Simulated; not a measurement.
Subject: the surface energy of the Pt(111) slab, the mean of its two faces. Reaction: 16 Pt (fcc) → cell A.

A: a slab of Pt (fcc, Fm-3m) cut along (111), 16 atoms, hexagonal cell of 2.81 Å (6.8 Å²), symmetry P-3m1, 34.4 Å thick under 16 Å of vacuum, in-plane vectors held at the crystal's; planes from bottom to top: Pt × 16; all atoms within 0.5 Å of the crystal's sites, so no reconstruction; spin state with PBE: run without spin.

Method: PAW, neutral cells at 0 K with nuclei at rest, on structures from PBE. The program runs with its default PAW set. Other levels take these structures. The lattices are those relaxed with PBE, so at other levels the solids can be strained, which can shift their values either way. A dispersion term was computed beside PBE (D3(BJ)) and r2SCAN (D4) only, and is taken off here. Spin-orbit coupling is left out.

Measured surface energy, not of this face alone: 2.49 J/m² (liquid surface tension extrapolated to 0 K by a phenomenological method; average over faces; as tabulated in Patra and co-workers, 2017, arXiv:1702.08515). It is no value for one ideal face, so it sets the scale and ranks no level.

What do the levels (PBE, LDA, PBEsol, RPBE, r2SCAN) give beside the measured value?


| Level | computed (J/m²) | computed less measured |
|---|---|---|
| PBE | 1.52 | -0.97 |
| LDA | 2.14 | -0.35 |
| PBEsol | 1.94 | -0.55 |
| RPBE | 1.27 | -1.22 |
| r2SCAN | 1.76 | -0.73 |

The levels span 0.87 J/m², from RPBE (1.27) to LDA (2.14).
